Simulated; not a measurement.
The parent structure is BAs (space group P6_422, No. 181; a = 3.429 Å, c = 7.403 Å; a hypothetical phase, not in the database extracts checked).

Now apply this change: a hydrostatic pressure of 0.3 GPa.

Levels (PAW): PBEsol (420 eV, no SOC); PBEsol+SOC (420 eV, noncollinear with spin-orbit coupling).

The geometry is relaxed with PBEsol.

| Item | Value |
|---|---|
| PBEsol valence-band top at Γ | 0.00, -0.95, -1.26 eV |
| PBEsol pressure | 0.30 GPa |
| PBEsol hole mass | 0.20 mₑ along c, 0.41 mₑ across (at Γ) |
| PBEsol gap character | indirect, Γ → M |

Task: What does PBEsol+SOC give at this geometry for the valence-band top at Γ, pressure, hole mass and gap character?

Result: The valence-band top at Γ (three highest Kramers pairs, from the VBM) goes from 0.00, -0.95, -1.26 eV to 0.00, -0.96, -1.20 eV; the pressure is nearly the same (0.30 GPa against 0.29 GPa); the hole mass is still 0.20 mₑ along c, 0.41 mₑ across (at Γ); the gap character remains indirect, Γ → M.

Single points use the geometry relaxed with PBEsol. The spin-orbit shifts are approximate. Load acts through the strain it causes; cell and atoms are relaxed under it. Masses are band curvatures over ±0.01 Å⁻¹ around the edge. Whether these cells are dynamically stable was not tested. The base started in P3_121 and relaxed to P6_422 at this level.
